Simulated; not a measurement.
**GaN, element substitutions**

The parent structure is GaN in the zinc blende structure (space group F-43m, No. 216; a = 4.498 Å).

Each row replaces one element on all its sites; cell and atoms are relaxed.

Level of theory: PBEsol, PAW, 420 eV (scalar-relativistic without spin-orbit coupling).

```csv
variant,shortest interatomic distance,band gap
base,1.948 Å,1.70 eV
Ga → Al,1.896 Å,3.19 eV
N → Sb,2.646 Å,zero
Ga → B,?,?
```

Some entries are withheld; estimate them.


- Ga → B, shortest interatomic distance: 1.561 Å
- Ga → B, band gap: 4.30 eV

Spin-orbit coupling, missing from the scalar runs, can matter with Sb. No phonon test of stability was made. The final runs are not spin-polarised. This is not the structure that AlN has at room temperature and ambient pressure. This is not the structure that GaN has at room temperature and ambient pressure. The zero or small gap of GaSb can change with the level of theory.
